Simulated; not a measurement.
The density of states at the Fermi level in a series of structures.

Cell A: Cs (bcc, Im-3m), 1 atom in the cell, k-point mesh 14×14×14 on the run's own vectors.
```yaml
crystal:
  lattice:
    - [-3.01498, 3.01498, 3.01498]
    - [3.01498, -3.01498, 3.01498]
    - [3.01498, 3.01498, -3.01498]
  atoms:
    - { symbol: Cs, position: [0.00000, 0.00000, 0.00000] }
```

Cell B: Cs (bcc, Im-3m, a hypothetical, strongly stretched lattice), 1 atom in the cell, k-point mesh 12×12×12 on the run's own vectors.
```
Cs
1.0
   -4.04951     4.04951     4.04951
    4.04951    -4.04951     4.04951
    4.04951     4.04951    -4.04951
Cs
1
Direct
  0.00000   0.00000   0.00000
```

All numbers come from an electronic-structure code, plane waves with PAW, the program's default PAW set, cutoff 420 eV, 500 eV for r2SCAN. The structures are at rest with PBE+D3(BJ); other levels are single points on them. Cell B is a second minimum that lies above A in energy and owes its large volume to the dispersion term; it isn't the real metal's lattice. Both cells ran without spin polarisation. Neutral cells; Fermi-Dirac smearing of at most 0.10 eV in the solids, energies taken to zero width. The lattices are those relaxed with PBE+D3(BJ), so at other levels the solids can be strained, which adds to the spread. Spin-orbit coupling is left out. A dispersion term ran beside these levels; it doesn't touch the electrons. Both spins, broadened by a Gaussian of 0.2 eV on the run's mesh.

Task: What does r2SCAN give for the density of states at the Fermi level of each cell (states/eV per atom)?

Result: 
```
system  r2SCAN
------  ------
A          1.2
B          1.5
```

With r2SCAN the value of B exceeds that of A by 0.3 states/eV per atom.

Task: Does the picture change with the functional?

Result: 
| cell | PBE |
|---|---|
| A | 1.2 |
| B | 1.7 |

With PBE the value of B exceeds that of A by 0.5 states/eV per atom.
